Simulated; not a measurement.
TiAl3 (0 0 1) on monoclinic HfO2 (1 0 0) (film strained to the substrate, started from cuts of the bulks and a machine-learned relaxation; slabs Hf12O24 and Ti8Al20, which can lie off the formulas)

A periodic stack without vacuum, TiAl3 (0 0 1) on monoclinic HfO2 (1 0 0) (film strained to the substrate, started from cuts of the bulks and a machine-learned relaxation; slabs Hf12O24 and Ti8Al20, which can lie off the formulas): substrate slab Hf12O24, film Ti8Al20, surface cells [[0, 1], [-1, 0]] and [[-1, 1], [-1, -1]], film strained by -4.2 and -1.6 %, outermost planes O/O and AlTi/AlTi as cut, which need not be the usual terminations and can put a slab off its formula.

The start was prepared with a machine-learned potential, and the result is one local minimum, with the in-plane cell held and forces under 0.04 eV/Å; the film can end far from its bulk form.

These are PBE (plane waves to 420 eV, PAW) values and carry that method's errors. Scalar-relativistic, without spin–orbit coupling; the runs are not spin-polarised; PBE gaps are too small against experiment. Its k-point mesh 5×5×1, Fermi–Dirac width 0.05 eV.

- interface area: 27.9 Å²
- period: 31.14 Å
- heights between the nearest atoms of the two slabs at the two interfaces: 1.83 and 1.82 Å
- Hf–Ti contacts across the interfaces within 1.22 times the sum of covalent radii: 12, mean 3.70 Å
- Al–Hf contacts across the interfaces within 1.22 times the sum of covalent radii: 4, mean 3.12 Å
- O–Ti contacts across the interfaces within 1.22 times the sum of covalent radii: 4, mean 1.98 Å

```yaml
crystal:
  lattice:
    - [5.34979, 0.00262, 0.16923]
    - [0.00286, 5.20920, -0.17114]
    - [1.00473, 1.12921, 31.16667]
  atoms:
    - { symbol: Hf, position: [0.51996, 0.45709, 0.06204] }
    - { symbol: Hf, position: [0.00967, 0.36924, 0.13493] }
    - { symbol: Hf, position: [0.50983, 0.95486, 0.13486] }
    - { symbol: Hf, position: [0.02052, 0.86818, 0.06235] }
    - { symbol: O, position: [0.69029, 0.77086, 0.03268] }
    - { symbol: O, position: [0.82286, 0.08231, 0.16874] }
    - { symbol: O, position: [0.32320, 0.24139, 0.16872] }
    - { symbol: O, position: [0.18966, 0.55518, 0.03223] }
    - { symbol: O, position: [0.75664, 0.17454, 0.08933] }
    - { symbol: O, position: [0.77913, 0.65672, 0.10779] }
    - { symbol: O, position: [0.27932, 0.66799, 0.10745] }
    - { symbol: O, position: [0.25634, 0.15064, 0.08945] }
    - { symbol: Hf, position: [0.30200, 0.45405, 0.22497] }
    - { symbol: Hf, position: [0.78532, 0.36696, 0.29823] }
    - { symbol: Hf, position: [0.28525, 0.95315, 0.29822] }
    - { symbol: Hf, position: [0.80199, 0.86790, 0.22502] }
    - { symbol: O, position: [0.48727, 0.74209, 0.19106] }
    - { symbol: O, position: [0.60010, 0.07888, 0.33207] }
    - { symbol: O, position: [0.10016, 0.24033, 0.33206] }
    - { symbol: O, position: [0.98735, 0.58097, 0.19107] }
    - { symbol: O, position: [0.53172, 0.16789, 0.25320] }
    - { symbol: O, position: [0.55556, 0.65305, 0.26994] }
    - { symbol: O, position: [0.05568, 0.66775, 0.26992] }
    - { symbol: O, position: [0.03157, 0.15341, 0.25322] }
    - { symbol: Hf, position: [0.07778, 0.45155, 0.38831] }
    - { symbol: Hf, position: [0.56777, 0.36330, 0.46111] }
    - { symbol: Hf, position: [0.06752, 0.95217, 0.46094] }
    - { symbol: Hf, position: [0.57774, 0.86602, 0.38833] }
    - { symbol: O, position: [0.26445, 0.73878, 0.35441] }
    - { symbol: O, position: [0.39968, 0.04774, 0.49034] }
    - { symbol: O, position: [0.89978, 0.26650, 0.49057] }
    - { symbol: O, position: [0.76436, 0.57980, 0.35441] }
    - { symbol: O, position: [0.30825, 0.16377, 0.41543] }
    - { symbol: O, position: [0.33125, 0.64564, 0.43373] }
    - { symbol: O, position: [0.83142, 0.67054, 0.43367] }
    - { symbol: O, position: [0.80819, 0.15309, 0.41557] }
    - { symbol: Ti, position: [0.32197, 0.41000, 0.69141] }
    - { symbol: Ti, position: [0.82162, 0.90723, 0.69140] }
    - { symbol: Al, position: [0.32109, 0.91013, 0.69259] }
    - { symbol: Al, position: [0.82154, 0.40701, 0.69259] }
    - { symbol: Ti, position: [0.37791, 0.90766, 0.54937] }
    - { symbol: Ti, position: [0.87836, 0.41284, 0.54929] }
    - { symbol: Al, position: [0.37933, 0.41709, 0.55733] }
    - { symbol: Al, position: [0.87882, 0.90323, 0.55732] }
    - { symbol: Al, position: [0.09926, 0.16056, 0.62188] }
    - { symbol: Al, position: [0.59930, 0.65866, 0.62305] }
    - { symbol: Al, position: [0.59949, 0.15821, 0.62190] }
    - { symbol: Al, position: [0.09935, 0.65985, 0.62304] }
    - { symbol: Ti, position: [0.21203, 0.40252, 0.97378] }
    - { symbol: Ti, position: [0.71338, 0.90811, 0.97359] }
    - { symbol: Al, position: [0.21250, 0.91207, 0.96593] }
    - { symbol: Al, position: [0.71096, 0.39865, 0.96590] }
    - { symbol: Al, position: [0.54592, 0.15777, 0.76160] }
    - { symbol: Al, position: [0.04522, 0.65781, 0.76153] }
    - { symbol: Al, position: [0.04600, 0.15770, 0.76160] }
    - { symbol: Al, position: [0.54531, 0.65767, 0.76153] }
    - { symbol: Ti, position: [0.26913, 0.90849, 0.83174] }
    - { symbol: Ti, position: [0.76965, 0.40539, 0.83169] }
    - { symbol: Al, position: [0.27014, 0.40870, 0.83055] }
    - { symbol: Al, position: [0.76960, 0.90517, 0.83058] }
    - { symbol: Al, position: [0.99167, 0.15573, 0.90012] }
    - { symbol: Al, position: [0.49151, 0.65725, 0.90125] }
    - { symbol: Al, position: [0.49172, 0.15691, 0.90009] }
    - { symbol: Al, position: [0.99189, 0.65485, 0.90126] }
```
